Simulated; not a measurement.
# InAs, response to strain

Consider InAs in the zinc blende structure (space group F-43m, No. 216; a = 6.187 Å). Axes: x, y, z lie along the cube axes.

Strains are applied to the cell and any free atomic positions relax; under biaxial strain the out-of-plane vector relaxes too.

Method: PBE (PAW; 420 eV plane waves; no spin-orbit coupling), earlier PAW set.

Candidates:
(a) biaxial strain −4.91 %, plane normal [001], relaxed out of plane
(b) biaxial strain −2.84 %, plane normal [110], relaxed out of plane
(c) strain tensor (xx, yy, zz, yz, xz, xy) = (−1.34, −1.48, +2.19, −0.43, −2.10, +1.98) %
(d) uniaxial strain ε_zz = +2.94 %

Notes on the quantities. energy relative to the base: free energy F.

### Question
Order them by energy relative to the base, highest first.

### Answer
(a) biaxial strain −4.91 %, plane normal [001], relaxed out of plane (+34 meV/atom), (b) biaxial strain −2.84 %, plane normal [110], relaxed out of plane (+15 meV/atom), (c) strain tensor (xx, yy, zz, yz, xz, xy) = (−1.34, −1.48, +2.19, −0.43, −2.10, +1.98) % (+14 meV/atom), (d) uniaxial strain ε_zz = +2.94 % (+5.5 meV/atom)

The mesh was chosen for an insulator and is coarse for the gapless case. Whether these cells are dynamically stable was not tested. All final runs are without spin polarisation.
